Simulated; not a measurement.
Defect migration in fcc Ag: Ti-vacancy pair (Ti on one host Ag site, one Ag site vacant), neutral cell. The step: the Ti atom itself jumps into the vacancy (Ti-vacancy distance between ideal sites 2.93 Å throughout); the atom moves 2.96 Å along (0.00, 0.50, 0.50) of the unit cell; the moving atom starts with neighbours 5 Ag at 2.88, 6 Ag at 2.90 Å and ends with 5 Ag at 2.88, 6 Ag at 2.90 Å. DFT values are from the program (plane-wave PAW, 420 eV unless said) in a cell of 32 host sites, spin-restricted, static, with no finite-size correction. The 2×2×2 k-point mesh is too coarse for this barrier, as the two PBE rows show, so values on it serve to compare functionals at one mesh and aren't converged barriers. Forms of the defect that were not tried may lie lower. The start lies 0.087 eV above the lowest site run (PBE). For the PBE band: the saddle point's order was not checked, and it lies on a symmetry element of the cell, where a band can be held.

```tsv
Level	Forward barrier (eV)	Cost of the band or of the saddle's single point
CHGNet universal potential (has no charge state), its own band	0.81	-
PBE, a 2×2×2 k-point mesh shifted by half a step, band relaxed	1.03	around 28 core-minutes (rough)
PBE, a 4×4×4 k-point mesh shifted by half a step, same geometries	0.71	roughly 11 core-minutes
r2SCAN at 500 eV, a 2×2×2 k-point mesh shifted by half a step, same geometries	___	about 6 core-minutes (a rough figure)
```

Problem. What belongs in the gaps?

Solution. 
- r2SCAN at 500 eV, a 2×2×2 k-point mesh shifted by half a step, same geometries, Forward barrier (eV): 1.00

The program is an electronic-structure code.
